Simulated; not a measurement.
Some atoms of an NVE trajectory of CuI (zinc blende), cell Cu32I32, started from the crystal [in the run: it stayed crystalline; mean temperature 302 K (target 300 K); density 5.46 g/cm³, volume +5 % from the start crystal's]; time step 3.0 fs, velocity Verlet. Level of theory: PBE, large-core I (plane waves, PAW). On the run's last frame a denser k-mesh moved the forces by 0.007 eV/Å rms, the static pressure by -0.23 GPa and the free energy by -16 meV/atom, which is about how far such values are converged.

```csv
atom,mass (u),x y z (Å),v (Å/fs),F (eV/Å)
I8,126.904,4.56485 4.67359 4.66554,0.001218 -0.000700 0.000389,-0.0705 -0.3123 0.2601
I37,126.904,7.64040 1.39470 4.44843,-0.000141 -0.000306 -0.001687,-0.1324 0.3442 0.3292
Cu41,63.546,6.32005 -0.11033 6.25796,0.001642 -0.000179 -0.000090,0.0711 -0.0144 -0.0910
I54,126.904,7.37910 10.70550 1.51250,-0.000456 0.000053 0.000156,1.0224 -0.1198 0.2421
I62,126.904,7.73979 10.53291 7.70442,-0.002999 0.000293 -0.000489,-0.5455 0.4259 0.1622
I63,126.904,10.80508 7.90554 7.72803,0.000994 -0.001485 -0.000008,-0.1100 -0.5248 -0.1724
```

Give their positions one step later.

x' = x + vΔt + FΔt²/(2m), with 1 eV/(Å·u) = 0.0096485 Å/fs².
| atom | x' y' z' (Å) |
|---|---|
| I8 | 4.56848 4.67138 4.66679 |
| I37 | 7.63993 1.39390 4.44348 |
| Cu41 | 6.32503 -0.11088 6.25763 |
| I54 | 7.37808 10.70562 1.51305 |
| I62 | 7.73061 10.53394 7.70301 |
| I63 | 10.80802 7.90091 7.72794 |
